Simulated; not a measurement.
```xyz
20
Lattice="2.5595 0.0000 0.0000 -1.2797 2.2166 0.0000 0.0000 0.0000 21.0044" Properties=species:S:1:pos:R:3 pbc="T T T"
B      0.0000     0.0000     0.0004
N      0.0000     0.0000     1.5832
B      0.0000     2.9554     2.1086
N      0.0000     2.9554     3.6781
B      0.0000     1.4777     4.2011
N      0.0000     1.4777     5.7716
B      0.0000     0.0000     6.2942
N      0.0000     0.0000     7.8644
B      0.0000     2.9554     8.3914
N      0.0000     2.9554     9.9742
B      0.0000     0.0000    10.4994
N      0.0000     0.0000    12.0686
B      0.0000     1.4777    12.5959
N      0.0000     1.4777    14.1782
B      0.0000     0.0000    14.7083
N      0.0000     0.0000    16.2898
B      0.0000     1.4777    16.8155
N      0.0000     1.4777    18.3849
B      0.0000     2.9554    18.9077
N      0.0000     2.9554    20.4779
```

Method: PBE (plane waves to 420 eV, PAW). No spin–orbit coupling; PBE gaps are too small against experiment. Its k-point mesh 9×9×2, Fermi–Dirac width 0.01 eV.

Q: Which polytype is this, and how does it compare with the cubic form?

A: BN 10H (hccchchhcc), stacking ACBACABABC, hexagonality 40 %, space group P3m1 (a stacking that need not occur in nature); +6.0 meV/atom against 3C, layer spacing over a = 0.8207 (ideal 0.8165).
